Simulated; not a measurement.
## Phonon-limited transport in Nb (Im-3m)

Here is the system:

```xyz
1
Lattice="-1.5962 1.5962 1.5962 1.5962 -1.5962 1.5962 1.5962 1.5962 -1.5962" Properties=species:S:1:pos:R:3 pbc="T T T"
Nb     0.0000     0.0000     0.0000
```

The numbers are results of PBEsol, DFPT electron-phonon coupling, linearised Boltzmann equation (plane waves, PAW, scalar-relativistic), not measurements. Condition of this run: hydrostatic pressure 15 GPa (the target of the relaxation). Cell: relaxed with this functional, without spin-orbit coupling, then loaded as said.

```json
{
  "resistivity at 300 K": "12.7 μΩ·cm",
  "resistivity at 77 K": "1.81 μΩ·cm",
  "electron mean free path at 300 K (weighted by the current that each state carries)": "3.3 nm",
  "resistivity times mean free path for one path shared by all states (from the Fermi surface's area)": "3.6 ×10⁻¹⁶ Ω·m²",
  "electron-phonon coupling λ": "1.23",
  "transport coupling λ_tr": "1.13",
  "logarithmic_mean_phonon_energy": "14.3 meV",
  "density of states at the Fermi level": "0.65 states/(eV·spin·cell)",
  "drude_plasma_energy": "10.1 eV",
  "Hall coefficient at 300 K": "6.7 ×10⁻¹¹ m³/C"
}
```

A metal at this level (no band gap). Only scattering by harmonic phonons is included (no impurities, grain boundaries, electron-electron scattering or thermal expansion). Spin-orbit coupling is left out. Phonons are Fourier-interpolated between the q points, which in tests on eleven metals of one or two atoms moved the resistivity by up to 6 %, λ by up to 7 % and the logarithmic mean phonon energy by up to 14 %. The run warned that the eigensolver left some states short of its tolerance. Halving the electron mesh (36x36x36) moves the resistivity by up to 2 % at 300 K, the mean free path by up to 5 %, the coupling by up to 5 %. Smearing 0.20 eV; phonons on a 6x6x6 q mesh, which this run doesn't test and which matters most at low temperature.
